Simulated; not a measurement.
Terminations of the (10-11) face of bulk 2H MoSe2 against the chemical potential of Se. Δμ(Se) runs from -1.02 eV (Mo-rich) to 0 (Se-rich), a span set by the bulk's formation energy; reservoirs: bcc Mo, trigonal Se. Values are surface energies in J/m², without vibrational terms. Labels give the top and bottom planes; other terminations than these are not in the comparison.

All values below come from PBE with D3(BJ) dispersion (plane waves to 420 eV, PAW).

Terminations: Mo / Mo (stoichiometric); Se / Se (excess 2 Se).

Task: Which termination is lowest at each limit, and at what surface energy?

Result: Mo-rich: Se / Se (excess 2 Se), 1.58 J/m²; Se-rich: Se / Se (excess 2 Se), 1.20 J/m².
